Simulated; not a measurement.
Starting structure for O on the 1x1 (111) surface of fcc Al, one in a 2x1 cell, started at the site 'hollow Al-Al-Al over Al at depth 2.3 Å'.

```yaml
crystal:
  lattice:
    - [5.71619, 0.00000, 0.00000]
    - [-1.42905, 2.47518, 0.00000]
    - [0.00000, 0.00000, 26.50000]
  atoms:
    - { symbol: Al, position: [0.16667, 0.66667, 0.36842] }
    - { symbol: Al, position: [0.66667, 0.66667, 0.36842] }
    - { symbol: Al, position: [0.33333, 0.33333, 0.45674] }
    - { symbol: Al, position: [0.83333, 0.33333, 0.45674] }
    - { symbol: Al, position: [0.00000, 0.00000, 0.54326] }
    - { symbol: Al, position: [0.50000, 0.00000, 0.54326] }
    - { symbol: Al, position: [0.16667, 0.66667, 0.63158] }
    - { symbol: Al, position: [0.66667, 0.66667, 0.63158] }
    - { symbol: O, position: [0.00000, 0.00000, 0.66856] }
```

Level of theory: PBE (plane waves to 420 eV, PAW).

Set-up: 9 atoms, 7.0 Å thick at the start under the adsorbate (thin: gaps and levels are the slab's own); mesh 6x12x1; 0.1 eV smearing; dipole correction on; 4 atoms held, the rest relaxed; held to the start's symmetry, so lower structures may exist; spin-polarised, no spin-orbit, no U, no dispersion correction. Held atoms (counted from 1): 1, 2, 3, 4.

### Question
Which atoms move most when this structure relaxes, how far, and what energy is gained?

### Answer
the energy falls by 0.45 eV; the adsorbate rearranged the host. The run ends with a moment of 0.0 μB a cell. At the end it is bonded to 3 Al. In PBE this state lies 0.08 eV over the lowest of the starts that converged ('hollow Al-Al-Al over Al at depth 4.6 Å'). Moves over a fifth of the largest (Å, atoms counted from 1):

| atom | Δx | Δy | Δz |
|---|---|---|---|
| O9 | -1.37 | -0.79 | -0.20 |
| Al8 | -1.36 | -0.78 | -0.11 |
| Al7 | -1.26 | -0.73 | 0.12 |

Path of the relaxation:

```csv
step,E − E_final (eV),largest force component (eV/Å)
1,0.449,1.539
3,0.241,0.132
5,0.222,0.091
7,0.152,0.269
8,0.104,0.283
10,0.032,0.143
12,0.000,0.034
14,0.000,0.002
```
